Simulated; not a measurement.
An input (r2SCAN (PAW; 500 eV plane waves; no SOC)):

Input:
```yaml
crystal:
  lattice:
    - [0, 2.8634613793, 2.8439898419]
    - [2.8634613793, 0, 2.8439898419]
    - [2.8634613793, 2.8634613793, 0]
  atoms:
    - { symbol: Al, position: [0.25, 0.25, 0.25] }
    - { symbol: Al, position: [0.75, 0.75, 0.75] }
    - { symbol: Cu, position: [0.5, 0.5, 0.5] }
basis: { ecutwfc: 500, ecutrho_ratio: 4, xc_grid: 4, fft_grid_basis: typed }
kpoints: { mp_grid: { grid: [17, 17, 17] } }
hamiltonian:
  xc: r2scan
  dispersion: none
  pseudopotentials: { kind: paw }
scf: { occupations: { method: fermi_dirac, width: 0.1 }, convergence: { dr2_threshold: 0.0000000003 } }
output: { forces: true, stress: true }
checkpoint: { write: state.ck, write_every: 1000 }
```

Task: Which symmetry and how many k-points will the program report, and about how many plane waves at Γ?

Result: Space group I4/mmm (ITA 139) with 16 operations, k-points 405 of 4913, and 1235 plane waves at Γ.

Task: And the final pressure?

Result: 1.20 GPa (compression positive).

Single points use the geometry relaxed with PBEsol. The cells carry an imposed strain or load. Stability against distortions was not tested. The final runs are not spin-polarised. The cell was made from Al₂Cu (space group Fm-3m, No. 225; a cell from a computed database, its experimental status unchecked) by this change: uniaxial strain ε_zz = −0.68 %.
